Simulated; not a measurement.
Defect: Al-vacancy pair (Al on one host Ti site, one O site vacant) in tetragonal SrTiO3, charge state +1. These are PBE, PAW (plane waves to 420 eV) values and carry that method's errors.

80-site cell at the relaxed PBE lattice, one k-point at (0.250, 0.250, 0.250), smearing 0.01 eV, spin-restricted, no finite-size correction. Energies are static. The charge state is imposed; whether it is stable for some Fermi level was not computed. Forms of the defect that were not tried may lie lower. The start lies 0.15 eV above the lowest site run (PBE).

Barriers: single points on a 2×2×2 k-point mesh shifted by half a step at the bands' geometries.

The step: a nearby O atom hops onto the vacant site (Al-vacancy distance between ideal sites 1.97 → 4.55 Å); the atom moves 2.49 Å along (0.00, 0.45, 0.01) of the unit cell; the moving atom starts with neighbours Ti at 1.92, Ti at 2.08 Å and ends with Al at 1.99; Ti at 1.94 Å.

Task: What migration barrier of this step does PBE, PAW give?

Result: 0.53 eV forward and 0.41 eV backward. At the saddle the moving atom has neighbours Ti at 1.78 Å. The saddle point's order was not checked.
